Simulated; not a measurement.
Input:

```yaml
crystal:
  lattice:
    - [4.66343, 0.00000, 0.00000]
    - [0.00000, 4.66343, 0.00000]
    - [0.00000, 0.00000, 2.96853]
  atoms:
    - { symbol: Ti, position: [0.00000, 0.00000, 0.00000] }
    - { symbol: Ti, position: [0.50000, 0.50000, 0.50000] }
    - { symbol: O, position: [0.30557, 0.30557, 0.00000] }
    - { symbol: O, position: [0.80557, 0.19443, 0.50000] }
    - { symbol: O, position: [0.19443, 0.80557, 0.50000] }
    - { symbol: O, position: [0.69443, 0.69443, 0.00000] }
```

No spin polarisation.

Calculations: PBE (PAW; 420 eV plane waves; spin-orbit coupling left out), earlier PAW set. k-mesh 7×7×11 (Γ-centred); smearing 0.05 eV (Fermi–Dirac).

Estimate the gap character.

Direct at Γ.

Estimate the width of the top valence band.

1.53 eV.

What is the computed band gap?

1.86 eV.

Load acts through the strain it causes; cell and atoms are relaxed under it. No phonon test of stability was made. The final runs are not spin-polarised. The cell was made from TiO2 in the rutile structure (space group P4_2/mnm, No. 136) by this change: pressure −2 GPa.
